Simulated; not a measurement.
Antifluorite K2O was calculated with r²SCAN0 (PAW).

Settings: plane-wave cutoff 520 eV, 8×8×8 k mesh, Fermi–Dirac smearing 0.01 eV, scalar-relativistic PAW data made under PBE.

The volume scan:

```json
[
 {"V (Å³/atom)": "20.030", "E − E_lowest (meV/atom)": "6.43"},
 {"V (Å³/atom)": "20.557", "E − E_lowest (meV/atom)": "1.47"},
 {"V (Å³/atom)": "21.294", "E − E_lowest (meV/atom)": "0.00"},
 {"V (Å³/atom)": "21.612", "E − E_lowest (meV/atom)": "1.08"},
 {"V (Å³/atom)": "22.139", "E − E_lowest (meV/atom)": "4.84"}
]
```

**Question.** Estimate the bulk modulus and its pressure derivative from these points.

**Answer.** V0 = 21.109 Å³/atom, B0 = 34.9 GPa, B′ = 4.5 (fit to the energies at full precision).

Measured, for comparison: equilibrium volume per atom 22.26 Å³/atom (temperature not stated, not corrected to a static lattice; as tabulated in Syrotyuk et al. (2015), arXiv:1510.06546). Computed (rounded) less measured: equilibrium volume per atom -5.2 %.

Computed values are for the static lattice.

The program is a code for electronic structure.
